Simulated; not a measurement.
Start from ZnTe in the zinc blende structure (space group F-43m, No. 216; a = 6.113 Å).

The change: every lattice vector is stretched by 1.34 %, atoms relaxed at fixed cell.

Levels (PAW): r2SCAN (500 eV, no spin-orbit coupling); HSE06+SOC (420 eV, spin-orbit coupling included).

The geometry is relaxed with r2SCAN.

- r2SCAN valence-band top at Γ = 0.00, 0.00, 0.00 eV
- r2SCAN lowest conduction level above the VBM at special points = Γ 1.59 eV; L 2.15 eV; X 2.63 eV

With HSE06+SOC at the same geometry, the valence-band top at Γ (three highest Kramers pairs, from the VBM) becomes 0.00, 0.00, -0.97 eV (r2SCAN: 0.00, 0.00, 0.00 eV); the lowest conduction level above the VBM at special points becomes Γ 1.73 eV; L 2.31 eV; X 2.80 eV (r2SCAN: Γ 1.59 eV; L 2.15 eV; X 2.63 eV). The threefold valence maximum splits by Δso ≈ 0.97 eV.

Single points use the geometry relaxed with r2SCAN. Differences between runs with and without spin-orbit coupling are approximate. Spin-orbit coupling, missing from the scalar runs, can matter with Te. The levels and masses belong to the bands next to the band gap. The cells carry an imposed strain or load. Stability against distortions was not tested.
